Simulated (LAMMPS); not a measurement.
An MD run on a wire of HgSe (zinc blende), 30 Å across along [-1-12] of the conventional cell, 2548 atoms, pulled at 1e+09 /s and 300 K to an engineering strain of 0.35.

Computed with classical MD, pair style sw, file CdTeZnSeHgS0.sw, run in LAMMPS.

```
Quantity                                                Result
-------------------------------------  -----------------------
Young's modulus (slope to 2 % strain)                   41 GPa
stress at the first drop                               3.6 GPa
strain at the first drop                                  0.11
largest stress                                         3.6 GPa
mean stress over the last third                       0.23 GPa
cost                                   roughly 12 core-minutes
```

Potential: file CdTeZnSeHgS0.sw of the LAMMPS distribution; its header cites Zhou, Ward, Martin, van Swol, Cruz-Campa, and D. Zubia, Phys. Rev. B, 88, 085309 (2013).

```
engineering strain  engineering stress (GPa)
------------------  ------------------------
0.002200                               0.099
0.005700                               0.201
0.009200                               0.364
0.01270                                0.486
0.01620                                0.655
0.01970                                0.775
0.02320                                0.919
0.02670                                 1.05
0.03020                                 1.19
0.03370                                 1.35
0.03720                                 1.43
0.04070                                 1.59
0.04420                                 1.71
0.04770                                 1.86
0.05120                                 1.97
0.05470                                 2.12
0.05830                                 2.23
0.06180                                 2.32
0.06530                                 2.49
0.06880                                 2.56
0.07230                                 2.72
0.07580                                 2.78
0.07930                                 2.92
0.08280                                 2.95
0.08630                                 3.09
0.08980                                 3.17
0.09330                                 3.25
0.09680                                 3.28
0.1003                                  3.37
0.1038                                  3.42
0.1073                                  3.49
0.1108                                  3.59
0.1143                                  3.49
0.1178                                  3.42
0.1213                                  2.68
0.1248                                  1.75
0.1283                                  1.29
0.1318                                 0.971
0.1353                                 0.766
0.1388                                 0.786
0.1423                                 0.792
0.1459                                 0.643
0.1494                                 0.537
0.1529                                 0.730
0.1564                                 0.676
0.1599                                 0.641
0.1634                                 0.668
0.1669                                 0.732
0.1704                                 0.660
0.1739                                 0.450
0.1774                                 0.419
0.1809                                 0.468
0.1844                                 0.483
0.1879                                 0.456
0.1914                                 0.428
0.1949                                 0.491
0.1984                                 0.465
0.2019                                 0.526
0.2054                                 0.532
0.2089                                 0.441
0.2124                                 0.252
0.2159                                 0.358
0.2194                                 0.371
0.2229                                 0.415
0.2264                                 0.450
0.2299                                 0.442
0.2335                                 0.543
0.2370                                 0.331
0.2405                                 0.229
0.2440                                 0.277
0.2475                                 0.287
0.2510                                 0.226
0.2545                                 0.198
0.2580                                 0.261
0.2615                                 0.313
0.2650                                 0.299
0.2685                                 0.360
0.2720                                 0.321
0.2755                                 0.262
0.2790                                 0.163
0.2825                                 0.200
0.2860                                 0.249
0.2895                                 0.165
0.2930                                 0.188
0.2965                                 0.218
0.3000                                 0.208
0.3035                                 0.317
0.3070                                 0.283
0.3105                                 0.250
0.3140                                 0.285
0.3175                                 0.233
0.3211                                 0.214
0.3246                                 0.005
0.3281                                 0.070
0.3316                                 0.121
0.3351                                 0.044
0.3386                                 0.172
0.3421                                 0.156
0.3456                                 0.122
0.3491                                 0.212
```
